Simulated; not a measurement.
Base system: Ni in the fcc (Cu type) structure (space group Fm-3m, No. 225; a = 3.521 Å; ferromagnetic; relaxed with 0.1 eV smearing). Axes: x, y, z lie along the cube axes.

(Cell as relaxed with PBE.)

Levels (PAW): PBE (420 eV, no spin-orbit coupling); r2SCAN (500 eV, spin-orbit coupling left out).

Each level relaxes its own structure.

```
base                      PBE    r2SCAN
-------------------  --------  --------
volume per atom      10.91 Å³  10.53 Å³
lattice parameter a  352.1 pm  347.9 pm
band gap                 zero      zero
largest site moment   0.67 μB   0.79 μB
```

The change: biaxial strain +4.80 %, plane normal [001], relaxed out of plane (Cartesian); in-plane vectors clamped, the third vector and the atoms free.

```json
[
 {"quantity": "energy relative to the base (free energy F)", "PBE": "+30 meV/atom", "r2SCAN": "+34 meV/atom"},
 {"quantity": "largest site moment", "PBE": "0.67 μB", "r2SCAN": "0.81 μB"},
 {"quantity": "ratio −ε⊥/ε∥", "PBE": "1.24", "r2SCAN": "1.20"}
]
```

PBE's energy relative to the base lies 3.8 meV/atom below r2SCAN's; PBE's largest site moment lies 0.14 μB below r2SCAN's; PBE's ratio −ε⊥/ε∥ lies 0.04 above r2SCAN's. Neither level is exact; r2SCAN is the comparison here, not a measurement.

Only ferromagnetic order was run, which is the order of real nickel. Stability against distortions was not tested.
